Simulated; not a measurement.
A geometry from early in the relaxation of one H on a slab of composition TiSi (16 atoms a cell, 8.9 Å from the lowest to the highest atom), built from the crystal TiSi of space group 62, at the in-plane lattice given, started with H 1.6 Å from Si.

```yaml
crystal:
  lattice:
    - [3.63174, 0.00000, 0.00000]
    - [0.00000, 6.51223, 0.00000]
    - [0.00000, 0.00000, 28.00000]
  atoms:
    - { symbol: Ti, position: [0.75000, 0.32432, 0.33437] }
    - { symbol: Ti, position: [0.25000, 0.67568, 0.28864] }
    - { symbol: Ti, position: [0.24679, 0.17230, 0.42252] }
    - { symbol: Ti, position: [0.75000, 0.82432, 0.37780] }
    - { symbol: Si, position: [0.74834, 0.45708, 0.42710] }
    - { symbol: Si, position: [0.25000, 0.54393, 0.37488] }
    - { symbol: Si, position: [0.25000, 0.04393, 0.33729] }
    - { symbol: Si, position: [0.75000, 0.95607, 0.28571] }
    - { symbol: Ti, position: [0.74185, 0.32049, 0.51214] }
    - { symbol: Ti, position: [0.24890, 0.67700, 0.46768] }
    - { symbol: Ti, position: [0.25749, 0.18029, 0.60286] }
    - { symbol: Ti, position: [0.75554, 0.82573, 0.55602] }
    - { symbol: Si, position: [0.74579, 0.45230, 0.60375] }
    - { symbol: Si, position: [0.24197, 0.54029, 0.55272] }
    - { symbol: Si, position: [0.24946, 0.04554, 0.51638] }
    - { symbol: Si, position: [0.75771, 0.96067, 0.46500] }
    - { symbol: H, position: [0.75000, 0.45607, 0.66194] }
```

Model: 17-atom slab, 8x5x1 mesh, Fermi-Dirac 0.1 eV, dipole correction, one frame; no symmetry held; no spin, no spin-orbit, no U, no dispersion correction.

### Question
Which seven of the free atoms feel the largest forces in PBE, and what are these forces? Held atoms (counted from 1): 1, 2, 4, 6, 7, 8.

### Answer


| atom | Fx (eV/Å) | Fy | Fz |
|---|---|---|---|
| Ti11 | -0.21 | -1.35 | -0.94 |
| Si13 | 0.12 | 0.74 | 1.10 |
| H17 | -0.01 | 0.04 | -1.03 |
| Si14 | 0.27 | 0.38 | 0.85 |
| Si16 | -0.48 | -0.34 | -0.24 |
| Ti12 | -0.28 | 0.40 | -0.08 |
| Si15 | 0.14 | -0.04 | 0.43 |
